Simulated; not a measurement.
Cell and atoms of amorphous Si$_{27}$N$_{40}$B$_{4}$: The frame is taken from the quench, at a set temperature of 300 K (mean kinetic temperature of the stretch 320 K), run with the CHGNet potential and a short-range wall. N atoms were pushed apart under 1.9 Å during the dynamics, to hinder bonds among them. The volume is set by the preparation, not predicted. It is a model cell: composition and starting density were chosen by hand, and all elements were melted together. The stretch lasted under a few ps.

```yaml
crystal:
  lattice:
    - [9.21594, 0.00000, 0.00000]
    - [0.00000, 9.21594, 0.00000]
    - [0.00000, 0.00000, 9.21594]
  atoms:
    - { symbol: Si, position: [0.79249, 0.59774, 0.19198] }
    - { symbol: Si, position: [0.94439, 0.93185, 0.66580] }
    - { symbol: Si, position: [0.91410, 0.39381, 0.89743] }
    - { symbol: Si, position: [0.41328, 0.41889, 0.75532] }
    - { symbol: Si, position: [0.57661, 0.34138, 0.48077] }
    - { symbol: Si, position: [0.83545, 0.12869, 0.39813] }
    - { symbol: Si, position: [0.12623, 0.10544, 0.45247] }
    - { symbol: Si, position: [0.36317, 0.57811, 0.32350] }
    - { symbol: Si, position: [0.56733, 0.86448, 0.76804] }
    - { symbol: Si, position: [0.03821, 0.04048, 0.15241] }
    - { symbol: Si, position: [0.03944, 0.75057, 0.99192] }
    - { symbol: Si, position: [0.96708, 0.64864, 0.69641] }
    - { symbol: Si, position: [0.72999, 0.80814, 0.47499] }
    - { symbol: Si, position: [0.12657, 0.34079, 0.64499] }
    - { symbol: Si, position: [0.50425, 0.62669, 0.01183] }
    - { symbol: Si, position: [0.43833, 0.64861, 0.55999] }
    - { symbol: Si, position: [0.11358, 0.54590, 0.12303] }
    - { symbol: Si, position: [0.06029, 0.47148, 0.41680] }
    - { symbol: Si, position: [0.81030, 0.94005, 0.96691] }
    - { symbol: Si, position: [0.42425, 0.15394, 0.25393] }
    - { symbol: Si, position: [0.44140, 0.37018, 0.08912] }
    - { symbol: Si, position: [0.27376, 0.70433, 0.83664] }
    - { symbol: Si, position: [0.64352, 0.20771, 0.79051] }
    - { symbol: Si, position: [0.63516, 0.93124, 0.24767] }
    - { symbol: Si, position: [0.39276, 0.13337, 0.61379] }
    - { symbol: Si, position: [0.73922, 0.23053, 0.11345] }
    - { symbol: Si, position: [0.31509, 0.91160, 0.36952] }
    - { symbol: N, position: [0.95461, 0.64160, 0.11041] }
    - { symbol: N, position: [0.75470, 0.27362, 0.92729] }
    - { symbol: N, position: [0.91081, 0.03048, 0.82541] }
    - { symbol: N, position: [0.76012, 0.29601, 0.44886] }
    - { symbol: N, position: [0.85678, 0.57156, 0.83160] }
    - { symbol: N, position: [0.87459, 0.78152, 0.58978] }
    - { symbol: N, position: [0.71374, 0.98755, 0.40397] }
    - { symbol: N, position: [0.06080, 0.39217, 0.03611] }
    - { symbol: N, position: [0.95929, 0.89449, 0.07327] }
    - { symbol: N, position: [0.53208, 0.05836, 0.74074] }
    - { symbol: N, position: [0.11696, 0.28982, 0.47112] }
    - { symbol: N, position: [0.43806, 0.78463, 0.89501] }
    - { symbol: N, position: [0.73133, 0.82059, 0.85073] }
    - { symbol: N, position: [0.58030, 0.77321, 0.60652] }
    - { symbol: N, position: [0.43482, 0.54585, 0.16051] }
    - { symbol: N, position: [0.48619, 0.50826, 0.45844] }
    - { symbol: N, position: [0.15522, 0.00963, 0.29113] }
    - { symbol: N, position: [0.07612, 0.77752, 0.78642] }
    - { symbol: N, position: [0.57768, 0.34553, 0.68275] }
    - { symbol: N, position: [0.44924, 0.45368, 0.93075] }
    - { symbol: N, position: [0.68295, 0.62806, 0.03498] }
    - { symbol: N, position: [0.44681, 0.96672, 0.25625] }
    - { symbol: N, position: [0.34664, 0.58786, 0.70518] }
    - { symbol: N, position: [0.96161, 0.06170, 0.53291] }
    - { symbol: N, position: [0.18487, 0.52771, 0.29400] }
    - { symbol: N, position: [0.00151, 0.28492, 0.77223] }
    - { symbol: N, position: [0.29493, 0.28029, 0.70244] }
    - { symbol: N, position: [0.09011, 0.14174, 0.99704] }
    - { symbol: N, position: [0.69912, 0.03194, 0.08636] }
    - { symbol: N, position: [0.75699, 0.40832, 0.19801] }
    - { symbol: N, position: [0.07598, 0.51985, 0.61124] }
    - { symbol: N, position: [0.19880, 0.67486, 0.01256] }
    - { symbol: N, position: [0.90125, 0.52263, 0.36802] }
    - { symbol: N, position: [0.26860, 0.01358, 0.53837] }
    - { symbol: N, position: [0.70081, 0.74177, 0.29709] }
    - { symbol: N, position: [0.34562, 0.73705, 0.42081] }
    - { symbol: N, position: [0.45458, 0.21069, 0.43794] }
    - { symbol: N, position: [0.55841, 0.24651, 0.15537] }
    - { symbol: N, position: [0.29455, 0.24780, 0.14006] }
    - { symbol: N, position: [0.90297, 0.16423, 0.22784] }
    - { symbol: B, position: [0.75639, 0.66592, 0.90450] }
    - { symbol: B, position: [0.00114, 0.15550, 0.86848] }
    - { symbol: B, position: [0.81663, 0.39847, 0.34137] }
    - { symbol: B, position: [0.15734, 0.26310, 0.06196] }
```

The numbers are results of PBE, scalar-relativistic without spin-orbit coupling (plane waves to 420 eV, PAW), not measurements. Sampling: the zone centre alone; Fermi-Dirac width 0.02 eV; no spin polarisation.

**Question.** What static pressure (without the ions' kinetic part) does the frame have on this sampling and cutoff?

**Answer.** 2.82 GPa

**Question.** What forces act on the atoms?

**Answer.** 
```
atom     Fx     Fy     Fz
----  -----  -----  -----
Si1    0.00  -0.54   1.08
Si2    0.76   1.75   1.26
Si3    0.02   0.18   0.09
Si4    0.31  -1.06  -0.16
Si5    0.69   0.17   1.64
Si6   -0.54  -0.41   1.82
Si7   -0.86  -0.20   0.31
Si8   -0.03  -0.58  -0.41
Si9   -0.25  -0.65   1.25
Si10  -1.96   0.99  -0.65
Si11  -2.09   2.40  -0.49
Si12   0.23  -1.17  -1.68
Si13  -1.54  -0.21  -0.45
Si14  -0.99   0.42   2.03
Si15  -0.93   0.28  -1.16
Si16   1.87   3.43   0.57
Si17  -0.86  -0.46   0.63
Si18   1.81  -0.62   2.62
Si19   0.69   1.60   0.62
Si20   0.28   1.61  -0.92
Si21  -1.44  -0.85   1.74
Si22  -0.31   0.44   0.99
Si23   0.02   0.60  -0.05
Si24   0.88  -1.21  -2.09
Si25  -0.08   1.44  -1.30
Si26  -0.01   0.02   1.54
Si27  -1.87   0.17   1.27
N28    0.07  -1.34   0.40
N29    0.72   0.74  -0.22
N30   -1.17  -0.09  -0.80
N31   -1.00  -0.44   0.04
N32    0.96  -1.29  -0.53
N33    0.86  -1.31  -0.13
N34    0.29   0.12   1.35
N35    1.31  -0.39  -0.09
N36   -0.05   0.99  -0.62
N37    0.69   0.27   0.12
N38   -0.28   0.50  -1.83
N39    0.32  -0.45  -0.32
N40   -0.02  -0.95   0.43
N41   -0.58  -0.47  -1.14
N42   -0.10   0.83   1.66
N43    0.08  -1.47  -1.45
N44    1.46  -0.84   0.81
N45    1.30   0.35   0.71
N46   -0.13  -0.34  -0.81
N47    0.21   0.33  -2.15
N48    0.36   1.09  -1.39
N49    0.68   0.20  -0.54
N50   -0.64  -0.01   0.44
N51    0.55  -0.26  -0.73
N52    0.60   0.07  -0.12
N53   -0.27   0.00   0.65
N54    1.29  -0.17   0.37
N55   -0.37  -1.65  -0.09
N56   -0.26  -1.92  -0.09
N57    1.09   0.46  -0.44
N58   -0.58   0.35  -0.83
N59    2.64  -1.22  -1.09
N60   -1.69   1.34  -0.28
N61    0.90  -0.60   0.02
N62   -0.12   0.43  -0.05
N63   -0.49   0.14  -0.50
N64   -0.44  -1.18   0.53
N65   -1.98  -0.94   1.04
N66    0.35   1.48  -0.17
N67    0.87  -1.08  -0.06
B68   -0.44   0.69  -0.23
B69    0.83  -1.26  -0.80
B70   -1.20   0.22  -0.81
B71   -0.39   1.53  -0.39
```
(forces in eV/Å)
